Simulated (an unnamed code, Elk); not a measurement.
An unnamed-code input for a self-consistent single point of Sn₂Pt (Fm-3m, 3 atoms in the cell) (DFT, PBEsol, plane waves, PAW files made with PBE):

Unnamed-code input:
```yaml
# Sn2Pt
crystal:
  lattice:
    - [0.00000000, 3.24309500, 3.24309500]
    - [3.24309500, 0.00000000, 3.24309500]
    - [3.24309500, 3.24309500, 0.00000000]
  atoms:
    - { symbol: Sn, position: [0.75000000, 0.75000000, 0.75000000] }
    - { symbol: Sn, position: [0.25000000, 0.25000000, 0.25000000] }
    - { symbol: Pt, position: [0.00000000, 0.00000000, 0.00000000] }
basis:
  ecutwfc: 30.9 Ry
kpoints:
  mp_grid:
    grid: [12, 12, 12]
hamiltonian:
  xc: pbesol
  pseudopotentials:
    paw: { folder: ./paw }
    kind: paw
scf:
  occupations:
    method: gaussian
    width: 0.02 Ry
output:
  forces: true
  eigenvalues: true
  stress: true
```

### Question
Write the same calculation as an input for Elk.

### Answer
One input that does it (others would too):

```
tasks
  0

xctype
  22

rgkmax
  7.0

stype
  0

swidth
  0.00999582

avec
    0.0000000000    6.1285613461    6.1285613461
    6.1285613461    0.0000000000    6.1285613461
    6.1285613461    6.1285613461    0.0000000000

atoms
  2   : nspecies
  'Sn.in'   : spfname
  2   : natoms; atposl, bfcmt below
  0.7500000000  0.7500000000  0.7500000000    0.0 0.0 0.0
  0.2500000000  0.2500000000  0.2500000000    0.0 0.0 0.0
  'Pt.in'   : spfname
  1   : natoms; atposl, bfcmt below
  0.0000000000  0.0000000000  0.0000000000    0.0 0.0 0.0

ngridk
  12 12 12
```

Basis settings and potentials, where a program has them, do not carry over. This input uses DFT, PBEsol, all-electron FP-LAPW, Elk's shipped species files, default APW+lo basis. The width in Ry is rounded to four decimals.

The starting cell comes from a database of computed structures (which also holds hypothetical and non-ambient phases and stackings), without a prior relaxation at this level.
